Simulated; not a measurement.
Cubic perovskite BaZrO3 was calculated with LDA (plane waves, PAW).

Numerical settings: plane-wave cutoff 520 eV, 8×8×8 k mesh, Fermi–Dirac smearing 0.01 eV, scalar-relativistic PAW data made under PBE.

Results at a series of volumes:

| V (Å³/atom) | E − E_lowest (meV/atom) | P (GPa) |
|---|---|---|
| 13.412 | 31.40 | 12.42 |
| 13.697 | 13.44 | 7.83 |
| 13.983 | 3.24 | 3.70 |
| 14.268 | 0.00 | 0.00 |
| 14.553 | 3.01 | -3.32 |
| 14.839 | 11.63 | -6.30 |
| 15.124 | 25.28 | -8.98 |

Task: Fit the third-order Birch–Murnaghan equation and give B0 and B′.

Result: V0 = 14.268 Å³/atom, B0 = 175 GPa, B′ = 4.4 (fit to the energies at full precision).

Measured, for comparison: bulk modulus 189 GPa (temperature not stated, not corrected to a static lattice; as tabulated in Sepliarsky et al. (2023), arXiv:2212.03924); equilibrium volume per atom 14.72 Å³/atom (temperature not stated, not corrected to a static lattice; as tabulated in Evaestov et al. (2010), arXiv:1010.1170). Computed less measured: bulk modulus -7 %, equilibrium volume per atom -3.1 %.

Note: the relaxation could not lower the start's symmetry, so the cell can be a saddle point above a distorted one.

Spin–orbit coupling is not included.

The computed numbers hold no vibrational or temperature effects.

Cost on a shared machine: roughly 70 core-seconds.
